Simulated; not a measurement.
Base system: an 8-atom supercell of AlAs in the zinc blende structure (space group F-43m, No. 216; a = 5.6780 Å) at its relaxed geometry.

Method: r2SCAN (PAW; 500 eV plane waves; without spin-orbit coupling).

Before the change:

| Property | Result |
|---|---|
| Pressure | 0.0 GPa |
| Mean distance from the defect site to its nearest host atoms | 2.46 Å |

Perturbation: one As atom is replaced by Sn, atoms relaxed at fixed cell, starting from a slightly rattled geometry.

Question: What does the calculation give for the pressure, largest displacement of a host atom from its site in the perfect cell and mean distance from the defect site to its nearest host atoms after the change?

Answer: The pressure goes from zero to 5.7 GPa; the largest displacement of a host atom from its site in the perfect cell amounts to 0.09 Å; the mean distance from the defect site to its nearest host atoms grows by 0.09 Å (2.46 Å → 2.55 Å).

Other magnetic orders, which the real material may have, were not ruled out. The cell is small, so the values are those of an ordered compound at a high defect concentration; dilute-limit values will differ. A case with no gap was solved on a k-mesh chosen for an insulator, which is coarse for it. Starting moments died away, wholly or in part, for Sn on a As site; another magnetic solution may exist. The defect cell is spin-polarised and ends with 0.4 μB, a fractional moment that hangs on the mesh and smearing.
